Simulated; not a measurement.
**What pressure −2 GPa does to LaAs**

Base system: LaAs in the rock salt structure (space group Fm-3m, No. 225; a = 6.1943 Å; a model cell).

Modification: a negative pressure, −2 GPa.

The values are results of PBE, PAW, 420 eV (spin-orbit coupling left out), not measurements. k-mesh 13×13×13 (Γ-centred); smearing 0.05 eV (Fermi–Dirac).

The density decreases by 0.20 g/cm³ to 5.78 g/cm³ and the lattice parameter a rises by 0.069 Å (6.194 Å → 6.263 Å). The shortest interatomic distance goes up by 0.0345 Å, from 3.097 Å to 3.132 Å and the band gap remains zero.

Final structure:

```
LaAs
1.0
    0.00000     3.13160     3.13160
    3.13160     0.00000     3.13160
    3.13160     3.13160     0.00000
As La
1 1
Direct
  0.00000   0.00000   0.00000
  0.50000   0.50000   0.50000
```

Cost of the whole job for the changed cell (relaxation, final SCF and bands): around 15 core-seconds (rough).

Load acts through the strain it causes; cell and atoms are relaxed under it. No phonon test of stability was made. All final runs are without spin polarisation. The zero or small gap of LaAs can change with the level of theory.
